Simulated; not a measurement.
## Refining one setting for ZnS (P6_3mc, 20 atoms in the cell)

```yaml
crystal:
  lattice:
    - [3.80770, 0.00000, 0.00000]
    - [-1.90385, 3.29757, 0.00000]
    - [0.00000, 0.00000, 31.14551]
  atoms:
    - { symbol: Zn, position: [0.66667, 0.33333, 0.20000] }
    - { symbol: Zn, position: [0.33333, 0.66667, 0.70000] }
    - { symbol: Zn, position: [0.00000, 0.00000, 0.80000] }
    - { symbol: Zn, position: [0.00000, 0.00000, 0.30000] }
    - { symbol: Zn, position: [0.66667, 0.33333, 0.90000] }
    - { symbol: Zn, position: [0.33333, 0.66667, 0.40000] }
    - { symbol: Zn, position: [0.33333, 0.66667, 0.10010] }
    - { symbol: Zn, position: [0.66667, 0.33333, 0.60010] }
    - { symbol: Zn, position: [0.00000, 0.00000, 0.00010] }
    - { symbol: Zn, position: [0.00000, 0.00000, 0.50010] }
    - { symbol: S, position: [0.66667, 0.33333, 0.27490] }
    - { symbol: S, position: [0.33333, 0.66667, 0.77490] }
    - { symbol: S, position: [0.00000, 0.00000, 0.07500] }
    - { symbol: S, position: [0.00000, 0.00000, 0.57500] }
    - { symbol: S, position: [0.66667, 0.33333, 0.67500] }
    - { symbol: S, position: [0.33333, 0.66667, 0.17500] }
    - { symbol: S, position: [0.00000, 0.00000, 0.87490] }
    - { symbol: S, position: [0.00000, 0.00000, 0.37490] }
    - { symbol: S, position: [0.33333, 0.66667, 0.47510] }
    - { symbol: S, position: [0.66667, 0.33333, 0.97510] }
```

Level of theory: PBE, PAW files (plane waves).

The starting cell comes from a database of computed structures (which also holds hypothetical and non-ambient phases and stackings), without a prior relaxation at this level. Its lattice was rescaled by a random factor within 2.5 % of one. The program's pressure includes its estimate of the finite-basis (Pulay) stress.

Held fixed: kpoints.mp_grid.grid = 6 6 1; hamiltonian.xc = pbe; hamiltonian.pseudopotentials = {kind: paw} (the program's default PAW files); scf.occupations.method = fixed.

ΔF is the free energy per atom less that of the last row (61.7 Ry).

The first pressure column holds the program's estimate of the finite-basis (Pulay) stress, which hides part of the cutoff error; the other is without it.

```csv
basis.ecutwfc,ΔF (meV/atom),pressure (GPa),largest force (eV/Å),gap on the mesh (eV),pressure at a fixed set of plane waves (GPa),plane waves,iterations
12.5 Ry,10923.4,16.38,0.104,2.915,-367.48,1909,9
15.4 Ry,2622.2,3.06,0.027,2.490,-105.58,2707,10
18.4 Ry,554.2,3.11,0.018,2.280,-27.53,3477,10
21.7 Ry,73.1,2.62,0.019,2.184,-3.24,4551,10
24.6 Ry,10.4,2.37,0.018,2.159,1.55,5445,10
27.9 Ry,3.9,2.32,0.018,2.154,2.25,6447,10
30.9 Ry,2.7,2.31,0.018,2.155,2.23,7629,10
35.6 Ry,0.92,2.31,0.018,2.156,2.27,9411,10
40.1 Ry,0.34,2.31,0.018,2.156,2.29,11357,10
46.3 Ry,0.13,2.30,0.018,2.157,2.30,14077,10
54 Ry,0.05,2.30,0.018,2.157,2.30,17855,10
61.7 Ry,0.00,2.30,0.018,2.157,2.30,21405,10
```

Energy within 5 meV/atom of the last row: from basis.ecutwfc = 27.9 Ry on; the one before it is off by 10 meV/atom.

Gap on the mesh within 0.05 eV of the last row: from basis.ecutwfc = 21.7 Ry on; the one before it is off by 0.12 eV. The value it settles on is 2.16 eV at this level of theory and with the other settings as held.

Gaps are taken between levels on the mesh.

Keys are those of the program.
